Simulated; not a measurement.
```yaml
crystal:
  lattice:
    - [11.49685, 0.00000, 0.00000]
    - [-5.74843, 9.95657, 0.00000]
    - [0.00000, 0.00000, 24.57000]
  atoms:
    - { symbol: B, position: [0.09518, 0.14282, 0.36543] }
    - { symbol: B, position: [0.14278, 0.38083, 0.36885] }
    - { symbol: B, position: [0.19045, 0.61905, 0.37065] }
    - { symbol: B, position: [0.23805, 0.85722, 0.36885] }
    - { symbol: B, position: [0.28560, 0.09524, 0.36742] }
    - { symbol: B, position: [0.33321, 0.33326, 0.36878] }
    - { symbol: B, position: [0.38095, 0.57139, 0.37065] }
    - { symbol: B, position: [0.42861, 0.80955, 0.37065] }
    - { symbol: B, position: [0.47613, 0.04761, 0.37013] }
    - { symbol: B, position: [0.52372, 0.28570, 0.37045] }
    - { symbol: B, position: [0.57148, 0.52387, 0.37013] }
    - { symbol: B, position: [0.61917, 0.76195, 0.36885] }
    - { symbol: B, position: [0.66674, 0.99995, 0.36878] }
    - { symbol: B, position: [0.71430, 0.23802, 0.37045] }
    - { symbol: B, position: [0.76198, 0.47628, 0.37045] }
    - { symbol: B, position: [0.80964, 0.71440, 0.36742] }
    - { symbol: B, position: [0.85718, 0.95236, 0.36543] }
    - { symbol: B, position: [0.90476, 0.19036, 0.36742] }
    - { symbol: B, position: [0.95239, 0.42852, 0.37013] }
    - { symbol: B, position: [0.00005, 0.66679, 0.36878] }
    - { symbol: B, position: [0.04764, 0.90482, 0.36543] }
    - { symbol: N, position: [0.14285, 0.04765, 0.36498] }
    - { symbol: N, position: [0.19037, 0.28563, 0.36718] }
    - { symbol: N, position: [0.23802, 0.52371, 0.37060] }
    - { symbol: N, position: [0.28570, 0.76198, 0.37060] }
    - { symbol: N, position: [0.33327, 0.00006, 0.36868] }
    - { symbol: N, position: [0.38083, 0.23806, 0.36872] }
    - { symbol: N, position: [0.42852, 0.47613, 0.37018] }
    - { symbol: N, position: [0.47629, 0.71430, 0.37060] }
    - { symbol: N, position: [0.52387, 0.95239, 0.37018] }
    - { symbol: N, position: [0.57139, 0.19045, 0.37071] }
    - { symbol: N, position: [0.61906, 0.42861, 0.37071] }
    - { symbol: N, position: [0.66679, 0.66673, 0.36868] }
    - { symbol: N, position: [0.71437, 0.90474, 0.36718] }
    - { symbol: N, position: [0.76194, 0.14277, 0.36872] }
    - { symbol: N, position: [0.80955, 0.38094, 0.37071] }
    - { symbol: N, position: [0.85723, 0.61917, 0.36872] }
    - { symbol: N, position: [0.90480, 0.85715, 0.36498] }
    - { symbol: N, position: [0.95235, 0.09520, 0.36498] }
    - { symbol: N, position: [0.99994, 0.33321, 0.36868] }
    - { symbol: N, position: [0.04761, 0.57148, 0.37018] }
    - { symbol: N, position: [0.09526, 0.80963, 0.36718] }
    - { symbol: S, position: [0.94865, 0.12850, 0.50413] }
    - { symbol: S, position: [0.02568, 0.43610, 0.50434] }
    - { symbol: S, position: [0.10264, 0.74328, 0.50428] }
    - { symbol: S, position: [0.17984, 0.05135, 0.50413] }
    - { symbol: S, position: [0.25672, 0.35936, 0.50428] }
    - { symbol: S, position: [0.33333, 0.66667, 0.50441] }
    - { symbol: S, position: [0.41042, 0.97432, 0.50434] }
    - { symbol: S, position: [0.48746, 0.28216, 0.50433] }
    - { symbol: S, position: [0.56390, 0.58958, 0.50434] }
    - { symbol: S, position: [0.64064, 0.89736, 0.50428] }
    - { symbol: S, position: [0.71784, 0.20531, 0.50433] }
    - { symbol: S, position: [0.79469, 0.51254, 0.50433] }
    - { symbol: S, position: [0.87150, 0.82016, 0.50413] }
    - { symbol: Mo, position: [0.00000, 0.00000, 0.56728] }
    - { symbol: Mo, position: [0.07697, 0.30775, 0.56747] }
    - { symbol: Mo, position: [0.15386, 0.61536, 0.56763] }
    - { symbol: Mo, position: [0.23078, 0.92303, 0.56747] }
    - { symbol: Mo, position: [0.30776, 0.23081, 0.56746] }
    - { symbol: Mo, position: [0.38464, 0.53850, 0.56763] }
    - { symbol: Mo, position: [0.46150, 0.84614, 0.56763] }
    - { symbol: Mo, position: [0.53846, 0.15385, 0.56760] }
    - { symbol: Mo, position: [0.61539, 0.46154, 0.56760] }
    - { symbol: Mo, position: [0.69225, 0.76922, 0.56747] }
    - { symbol: Mo, position: [0.76919, 0.07695, 0.56746] }
    - { symbol: Mo, position: [0.84615, 0.38461, 0.56760] }
    - { symbol: Mo, position: [0.92305, 0.69224, 0.56746] }
    - { symbol: S, position: [0.94876, 0.12809, 0.63070] }
    - { symbol: S, position: [0.02565, 0.43576, 0.63090] }
    - { symbol: S, position: [0.10248, 0.74364, 0.63085] }
    - { symbol: S, position: [0.17933, 0.05124, 0.63070] }
    - { symbol: S, position: [0.25636, 0.35884, 0.63085] }
    - { symbol: S, position: [0.33333, 0.66667, 0.63099] }
    - { symbol: S, position: [0.41011, 0.97435, 0.63090] }
    - { symbol: S, position: [0.48708, 0.28203, 0.63088] }
    - { symbol: S, position: [0.56424, 0.58989, 0.63090] }
    - { symbol: S, position: [0.64116, 0.89752, 0.63085] }
    - { symbol: S, position: [0.71797, 0.20505, 0.63088] }
    - { symbol: S, position: [0.79495, 0.51292, 0.63088] }
    - { symbol: S, position: [0.87191, 0.82067, 0.63070] }
```

These are PBE+D3(BJ) (plane waves to 420 eV, PAW) values and carry that method's errors. Spin–orbit coupling is left out; the runs are not spin-polarised; PBE gaps are too small against experiment. Its k-point mesh 3×3×1, Fermi–Dirac width 0.01 eV. A dipole correction is on.

Q: Name the layers and their stacking, and give its binding, gap and band alignment.

A: MoS2 (√13×√13) on hBN (√21×√21), twisted by 177.0° (MoS2 trigonal-prismatic (1H); layers strained to one cell).
The step of the vacuum level across the stack (top less bottom) comes out as +0.18 eV and the in-plane strain of MoS2 against the same sheet relaxed alone is +1.1 %. The interaction energy of the frozen layers is -19.7 meV/Å². The interaction energy without the D3 term at this geometry comes out as +4.1 meV/Å² and the PBE gap over the mesh and listed points off it is 1.56 eV. The valence and conduction edges under the vacuum level of the lower face is 5.71 and 4.15 eV and the valence and conduction offsets, upper less lower, from the shift of the potential inside the sheets is +0.12 and -2.97 eV. The pair of offsets from the separate layers' vacuum levels is -0.11 and -3.20 eV, which alone would suggest type II (staggered). In the stack itself the potential shift lifts the MoS2 valence edge above that of hBN, and the alignment comes out as type I (straddling).
